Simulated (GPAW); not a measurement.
# σxx against uniaxial strain in CsCl-type PdIn (space group 221): C11 (GPAW, PBE)

```xyz
2
Lattice="3.2536 0.0000 0.0000 0.0000 3.3031 0.0000 0.0000 0.0000 3.3031" Properties=species:S:1:pos:R:3 pbc="T T T"
In     1.6268     1.6516     1.6516
Pd     0.0000     0.0000     0.0000
```

Computed with PBE, GPAW PAW datasets PBE (gpaw-data 1.0.1) (plane waves; GPAW). Settings: mode = pw; ecut = 585 eV; xc = PBE; kpts = 20 20 20; mesh shift (steps) = 0 0 0; occupations.name = fermi-dirac; occupations.width = 0.05 eV; nbands = -6; convergence.density = 1e-06 e/electron; convergence.energy = 1e-06 eV/electron; symmetry.symmorphic = false; symmetry.tolerance = 0.0005; maxiter = 150. The cell above is the first row's. The rows stretch one cube axis (x) by the strain ε and hold the other two. Stress is positive in tension. In all rows fractional positions and the k mesh are held.

```csv
ε (%),σxx (GPa)
-1.5,-1.90
-1.0,-1.19
-0.5,-0.50
0.0,0.16
0.5,0.80
1.0,1.40
1.5,1.98
2.0,?
```

Task: Fit σxx against ε with a parabola, and predict the withheld value at ε = 2.0.

Result: Least squares gives σxx = 0.161 + 1.2943·ε - 0.0543·ε². Residuals (row less fit): 0.003, -0.002, 0.000, -0.001, 0.005, -0.001, 0.000; standard error 0.003 (degrees of freedom: 4). The slope at ε = 0, 1.2943 GPa per cent, gives C11 ≈ 100 × 1.2943 = 129 GPa, for the static lattice. At the withheld row, σxx = 0.161 + 1.2943 × 2.0 - 0.0543 × 2.0² = 2.532 GPa. The calculation gives 2.54 GPa, 0.008 GPa above the prediction (0.2 % of the range of σxx in the table). The row lies outside the fitted rows, so this is an extrapolation. From the scatter of the fitted rows alone, a prediction at this place has a standard error of 0.006 GPa, so the miss is 1.3 times that.

Carrying the step between the two nearest rows on in a straight line would have given 2.56, off by 0.02; series whose last step already gives the withheld value aren't shown. The reference cell has the volume at which an earlier scan in this program and functional put its minimum by a fit. The runs keep the symmetry of the cell, so they don't test it for distortions. The unstrained cell stands at a pressure of -0.16 GPa, and the constants belong to that pressure. By symmetry this strain leaves no force on the atoms; the largest in the rows is 0.000 eV/Å. Spin polarisation is off. Without a gap such slopes are sensitive to mesh and smearing. Cutoffs and mesh are single choices, not tested for convergence of this quantity. Series with a scatter that would blur these digits, or in which a gap closes, are not shown. Strain series were run only where this level's volume lies within 10 % of a first guess from the measured size.
